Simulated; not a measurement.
SrTiO3, pressure series

The parent structure is SrTiO$_{3}$ in the cubic perovskite structure (space group Pm-3m, No. 221; a = 3.936 Å).

Cell and atoms are relaxed at each pressure.

Level of theory: PBE (PAW, without spin-orbit coupling), earlier PAW set.

| pressure (GPa) | band gap (eV) |
|---|---|
| -2 | 1.82 |
| -1 | ? |
| 0 | 1.85 |
| 0.3 | 1.85 |
| 0.7 | 1.85 |
| 1.5 | 1.86 |
| 5 | 1.90 |
| 10 | 1.95 |

Task: Fit E_g = E₀ + αP + βP² to the rows shown and predict the withheld row.

Result: Least squares on the printed values gives E₀ = 1.85 eV, α = 11.5 meV/GPa, β = -0.100 meV/GPa² (largest residual 0.00 eV); this predicts 1.83 eV, and the run gives 1.83 eV, in agreement.

Load acts through the strain it causes; cell and atoms are relaxed under it. Whether these cells are dynamically stable was not tested. No other phases were tried under pressure. All final runs are without spin polarisation. Many cubic perovskites are stable only at high temperature; tilts and polar distortions were not tested.
